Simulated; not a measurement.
Subject: the energy of the reaction as written. Reaction: cell B + 1/2 O2 (gas) → cell A. A negative value means that the right-hand side lies lower.

Cell A: a layer of MoS2 (R3m), 88 atoms, hexagonal cell of 15.77 Å (215.3 Å²), symmetry P3 within 0.02 Å, 7.6 Å thick under 15 Å of vacuum, in-plane vectors held at the crystal's; planes from bottom to top: S25 | Mo25 | O | S24 | C3H6Al | H3; added, foreign or displaced atoms, above the top plane and within the planes: O bound to 3 Mo at 2.07 Å; C3H9Al with no bond to the solid, its Al straight above the O and its methyl groups turned otherwise than in cell B, which enters the reaction energy; the host is a cell whose start was taken from, or built on, an entry of a structure database, and that this text hasn't matched to a measured one; spin state with PBE: run without spin, k-point mesh 2×2×1.
```
CELL_PARAMETERS angstrom
     15.76564     0.00000     0.00000
     -7.88282    13.65344     0.00000
      0.00000     0.00000    22.62089
ATOMIC_POSITIONS crystal
  Mo 0.99995 0.99996 0.41785
  S  0.13433 0.06767 0.48674
  S  0.13304 0.06675 0.34822
  Mo 0.00017 0.20008 0.41805
  S  0.13457 0.26715 0.48692
  S  0.13281 0.26654 0.34820
  Mo 0.00004 0.39999 0.41785
  S  0.13434 0.46668 0.48683
  S  0.13326 0.46622 0.34836
  Mo 0.99955 0.59979 0.41734
  S  0.13319 0.66640 0.48664
  S  0.13330 0.66653 0.34823
  Mo 0.99952 0.79972 0.41739
  S  0.13321 0.86681 0.48664
  S  0.13322 0.86670 0.34823
  Mo 0.20024 0.00045 0.41734
  S  0.33420 0.06849 0.48621
  S  0.33324 0.06644 0.34764
  Mo 0.20073 0.20089 0.41705
  S  0.33689 0.27049 0.48485
  S  0.33303 0.26731 0.34677
  Mo 0.20093 0.39985 0.41733
  S  0.33744 0.46645 0.48539
  S  0.33296 0.46560 0.34694
  Mo 0.20028 0.59980 0.41739
  S  0.33429 0.66580 0.48621
  S  0.33320 0.66676 0.34764
  Mo 0.20000 0.80000 0.41746
  S  0.33360 0.86679 0.48664
  S  0.33347 0.86678 0.34823
  Mo 0.40020 0.00048 0.41739
  S  0.53332 0.06766 0.48683
  S  0.53378 0.06704 0.34836
  Mo 0.40059 0.20114 0.41604
  S  0.53355 0.27099 0.48539
  S  0.53440 0.26736 0.34694
  Mo 0.40510 0.40251 0.41437
  O  0.53333 0.46667 0.46328
  S  0.53333 0.46667 0.34120
  Mo 0.40055 0.59941 0.41604
  S  0.53359 0.66311 0.48485
  S  0.53428 0.66697 0.34677
  Mo 0.40021 0.79976 0.41734
  S  0.53334 0.86567 0.48674
  S  0.53371 0.86696 0.34822
  Mo 0.60001 0.00005 0.41785
  S  0.73309 0.06655 0.48736
  S  0.73350 0.06675 0.34877
  Mo 0.60015 0.20108 0.41733
  S  0.73285 0.26742 0.48692
  S  0.73346 0.26628 0.34820
  Mo 0.59749 0.40260 0.41437
  S  0.72951 0.46641 0.48485
  S  0.73269 0.46572 0.34677
  Mo 0.59740 0.59490 0.41437
  S  0.72901 0.66256 0.48539
  S  0.73264 0.66704 0.34694
  Mo 0.60016 0.79927 0.41705
  S  0.73258 0.86543 0.48692
  S  0.73372 0.86719 0.34820
  Mo 0.79991 0.99983 0.41805
  S  0.93345 0.06653 0.48736
  S  0.93325 0.06674 0.34877
  Mo 0.79992 0.20009 0.41805
  S  0.93347 0.26691 0.48736
  S  0.93326 0.26650 0.34877
  Mo 0.79911 0.39984 0.41705
  S  0.93233 0.46666 0.48674
  S  0.93325 0.46629 0.34822
  Mo 0.79886 0.59945 0.41604
  S  0.93151 0.66571 0.48621
  S  0.93356 0.66680 0.34764
  Mo 0.79892 0.79907 0.41733
  S  0.93234 0.86566 0.48683
  S  0.93296 0.86674 0.34836
  Al 0.53333 0.46667 0.62293
  C  0.64953 0.45157 0.62893
  H  0.71705 0.51548 0.61291
  H  0.66128 0.44249 0.67612
  H  0.64099 0.38621 0.60604
  C  0.54843 0.59796 0.62893
  H  0.48452 0.60157 0.61291
  H  0.55751 0.61878 0.67612
  H  0.61379 0.65478 0.60604
  C  0.40204 0.35047 0.62893
  H  0.39843 0.28295 0.61291
  H  0.38122 0.33872 0.67612
  H  0.34522 0.35901 0.60604
```

Cell B: a layer of MoS2 (R3m), 87 atoms, hexagonal cell of 15.77 Å (215.3 Å²), symmetry P3 within 0.02 Å, 7.4 Å thick under 15 Å of vacuum, in-plane vectors held at the crystal's; planes from bottom to top: S25 | Mo25 | S24 | H3 | C3H6Al; S missing from the crystal's sites; added, foreign or displaced atoms, above the top plane: C3H9Al with no bond to the solid, its nearest contact H···S 2.72 Å; the host is a cell whose start was taken from, or built on, an entry of a structure database, and that this text hasn't matched to a measured one; spin state with PBE: run without spin, k-point mesh 2×2×1.
```yaml
crystal:
  lattice:
    - [15.76564, 0.00000, 0.00000]
    - [-7.88282, 13.65344, 0.00000]
    - [0.00000, 0.00000, 22.63019]
  atoms:
    - { symbol: Mo, position: [0.99997, 0.99993, 0.41602] }
    - { symbol: S, position: [0.13481, 0.06793, 0.48473] }
    - { symbol: S, position: [0.13272, 0.06667, 0.34622] }
    - { symbol: Mo, position: [0.00026, 0.20013, 0.41637] }
    - { symbol: S, position: [0.13518, 0.26753, 0.48489] }
    - { symbol: S, position: [0.13251, 0.26635, 0.34636] }
    - { symbol: Mo, position: [0.00007, 0.40005, 0.41602] }
    - { symbol: S, position: [0.13487, 0.46690, 0.48479] }
    - { symbol: S, position: [0.13291, 0.46602, 0.34631] }
    - { symbol: Mo, position: [0.99941, 0.59967, 0.41518] }
    - { symbol: S, position: [0.13316, 0.66634, 0.48442] }
    - { symbol: S, position: [0.13328, 0.66650, 0.34612] }
    - { symbol: Mo, position: [0.99939, 0.79972, 0.41521] }
    - { symbol: S, position: [0.13318, 0.86684, 0.48442] }
    - { symbol: S, position: [0.13322, 0.86672, 0.34612] }
    - { symbol: Mo, position: [0.20026, 0.00059, 0.41518] }
    - { symbol: S, position: [0.33485, 0.06975, 0.48350] }
    - { symbol: S, position: [0.33317, 0.06630, 0.34543] }
    - { symbol: Mo, position: [0.20099, 0.20103, 0.41489] }
    - { symbol: S, position: [0.33932, 0.27255, 0.48187] }
    - { symbol: S, position: [0.33243, 0.26740, 0.34346] }
    - { symbol: Mo, position: [0.20121, 0.40000, 0.41506] }
    - { symbol: S, position: [0.33978, 0.46685, 0.48229] }
    - { symbol: S, position: [0.33244, 0.46497, 0.34355] }
    - { symbol: Mo, position: [0.20028, 0.59968, 0.41521] }
    - { symbol: S, position: [0.33490, 0.66515, 0.48350] }
    - { symbol: S, position: [0.33313, 0.66683, 0.34543] }
    - { symbol: Mo, position: [0.20000, 0.80000, 0.41530] }
    - { symbol: S, position: [0.33366, 0.86682, 0.48442] }
    - { symbol: S, position: [0.33350, 0.86678, 0.34612] }
    - { symbol: Mo, position: [0.40032, 0.00061, 0.41521] }
    - { symbol: S, position: [0.53310, 0.06797, 0.48479] }
    - { symbol: S, position: [0.53398, 0.06689, 0.34631] }
    - { symbol: Mo, position: [0.40132, 0.20257, 0.41295] }
    - { symbol: S, position: [0.53315, 0.27294, 0.48229] }
    - { symbol: S, position: [0.53503, 0.26746, 0.34355] }
    - { symbol: Mo, position: [0.40413, 0.40206, 0.41081] }
    - { symbol: S, position: [0.53333, 0.46667, 0.34084] }
    - { symbol: Mo, position: [0.40125, 0.59868, 0.41295] }
    - { symbol: S, position: [0.53323, 0.66068, 0.48187] }
    - { symbol: S, position: [0.53497, 0.66757, 0.34346] }
    - { symbol: Mo, position: [0.40033, 0.79974, 0.41518] }
    - { symbol: S, position: [0.53311, 0.86519, 0.48473] }
    - { symbol: S, position: [0.53395, 0.86728, 0.34622] }
    - { symbol: Mo, position: [0.59995, 0.00003, 0.41602] }
    - { symbol: S, position: [0.73290, 0.06646, 0.48565] }
    - { symbol: S, position: [0.73361, 0.06681, 0.34715] }
    - { symbol: Mo, position: [0.60000, 0.20120, 0.41506] }
    - { symbol: S, position: [0.73247, 0.26766, 0.48489] }
    - { symbol: S, position: [0.73365, 0.26616, 0.34636] }
    - { symbol: Mo, position: [0.59794, 0.40207, 0.41081] }
    - { symbol: S, position: [0.72745, 0.46677, 0.48187] }
    - { symbol: S, position: [0.73260, 0.46503, 0.34346] }
    - { symbol: Mo, position: [0.59793, 0.59587, 0.41081] }
    - { symbol: S, position: [0.72706, 0.66022, 0.48229] }
    - { symbol: S, position: [0.73254, 0.66756, 0.34355] }
    - { symbol: Mo, position: [0.60005, 0.79901, 0.41489] }
    - { symbol: S, position: [0.73234, 0.86482, 0.48489] }
    - { symbol: S, position: [0.73384, 0.86749, 0.34636] }
    - { symbol: Mo, position: [0.79987, 0.99974, 0.41637] }
    - { symbol: S, position: [0.93354, 0.06644, 0.48565] }
    - { symbol: S, position: [0.93319, 0.06680, 0.34715] }
    - { symbol: Mo, position: [0.79987, 0.20013, 0.41637] }
    - { symbol: S, position: [0.93356, 0.26710, 0.48565] }
    - { symbol: S, position: [0.93320, 0.26639, 0.34715] }
    - { symbol: Mo, position: [0.79897, 0.39995, 0.41489] }
    - { symbol: S, position: [0.93207, 0.46689, 0.48473] }
    - { symbol: S, position: [0.93333, 0.46605, 0.34622] }
    - { symbol: Mo, position: [0.79743, 0.59875, 0.41295] }
    - { symbol: S, position: [0.93025, 0.66510, 0.48350] }
    - { symbol: S, position: [0.93370, 0.66687, 0.34543] }
    - { symbol: Mo, position: [0.79880, 0.79879, 0.41506] }
    - { symbol: S, position: [0.93203, 0.86513, 0.48479] }
    - { symbol: S, position: [0.93311, 0.86709, 0.34631] }
    - { symbol: Al, position: [0.53333, 0.46667, 0.64401] }
    - { symbol: C, position: [0.65776, 0.46604, 0.64341] }
    - { symbol: H, position: [0.71916, 0.53337, 0.66182] }
    - { symbol: H, position: [0.65312, 0.40320, 0.66746] }
    - { symbol: H, position: [0.67843, 0.46023, 0.59765] }
    - { symbol: C, position: [0.53396, 0.59172, 0.64341] }
    - { symbol: H, position: [0.46663, 0.58579, 0.66182] }
    - { symbol: H, position: [0.59680, 0.64992, 0.66746] }
    - { symbol: H, position: [0.53977, 0.61820, 0.59765] }
    - { symbol: C, position: [0.40828, 0.34224, 0.64341] }
    - { symbol: H, position: [0.41421, 0.28084, 0.66182] }
    - { symbol: H, position: [0.35008, 0.34688, 0.66746] }
    - { symbol: H, position: [0.38180, 0.32157, 0.59765] }
```

Reference: an isolated O2 molecule (triplet) in a box of 11 × 11 × 13 Å.

Plane-wave PAW calculations with the program, its default PAW set, cutoff 420 eV, 500 eV for r2SCAN. The structures are at rest with PBE+D3(BJ), within the held lattices; other levels are single points on them. HSE06 runs on coarser k-point meshes, mended by the PBE difference between the two meshes. Neutral cells; Fermi-Dirac smearing of at most 0.05 eV in the solids, energies taken to zero width. The lattices are those relaxed with PBE+D3(BJ), so at other levels the solids can be strained, which adds to the spread. Larger cells are relaxed from a start prepared with the learned potential CHGNet, on a coarser mesh till forces fall under 0.03 eV/Å, which some starts already meet. A dispersion term (D3(BJ), or D4 for r2SCAN) was computed beside these levels and is taken off wherever the name lacks it. The PAW files were made for PBE and serve at the other functionals too. Space groups of crystals are read within 0.01 Å. No zero-point or thermal terms. The structures are the rest points that the relaxations reached, not proven lowest. No Hubbard U is applied. No correction for cell size. Cell A has symmetry P3 within 0.02 Å and got no random move, so less symmetric positions, which may lie lower, weren't tried. Cell B has symmetry P3 within 0.02 Å and got no random move, so less symmetric positions, which may lie lower, weren't tried.

Task: Give the value at the level HSE06.

Result: -3.93 eV, for cell B + 1/2 O2 (gas) → cell A.

Task: What do the other levels give, and how wide is the spread?

Result: 
| Functional | value (eV) | less HSE06 |
|---|---|---|
| PBE | -3.83 | 0.10 |
| PBE+D3(BJ) | -4.19 | -0.26 |
| r2SCAN | -4.25 | -0.32 |
| r2SCAN+D4 | -4.40 | -0.47 |

The levels shown span 0.57 eV, from r2SCAN+D4 (-4.40) to PBE (-3.83).
